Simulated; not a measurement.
Surface dipole of C on the unreconstructed (111) surface of fcc Pt against coverage, at the site 'hollow Pt-Pt-Pt over Pt at depth 4.6 Å', the lowest in the largest cell among the sites where it stayed whole and in place in three cells or more (slabs this thin don't tell apart sites within some 0.05 eV). Each cell holds one C; the change of the work function counts from the clean slab in the same cell, the adsorption energy from an atom of graphite (no zero-point or thermal terms).

All values below come from PBE (plane waves to 420 eV, PAW).

Slabs of 4 planes (6.9 Å), the lower half held, dipole-corrected, Fermi-Dirac smearing 0.1 eV, no spin-orbit coupling.

```tsv
area an adsorbate A (Å²)	k-mesh	Δφ (eV)	E_ads (eV)	height (Å)	moment of the cell (μB)
27.3	6x6	-0.01	0.81	0.96	no spin
13.6	6x12	0.09	1.52	1.05	no spin
6.8	12x12	0.26	2.69	1.09	no spin
```

Problem. Work out the dipole that each adsorbate adds along the outward normal, from the Helmholtz relation, and say how it changes with coverage.

Solution. A sheet of dipoles p at n = 1/A per area shifts the vacuum level, Δφ = −e n p/ε₀, so p = −ε₀ A Δφ/e with ε₀ = 0.005526 e/(V·Å) and 1 e·Å = 4.803 D. A = 27.3 Å²: p = 0.002 e·Å = 0.01 D. A = 13.6 Å²: p = -0.007 e·Å = -0.03 D. A = 6.8 Å²: p = -0.010 e·Å = -0.05 D. At the lowest coverage it is too small to have a sign that means much; in the densest layer it is -0.05 D.

Topping's model of dipoles that weaken each other is not fitted: it wants three cells n × n with a clear dipole that keeps its sign and shrinks with coverage.

Binding. From the thinnest to the densest layer E_ads moves by 1.88 eV: binding is weaker in the densest layer. The k-meshes are equally dense in all three cells, but the slabs are thin, which leaves some hundredths of an eV open.
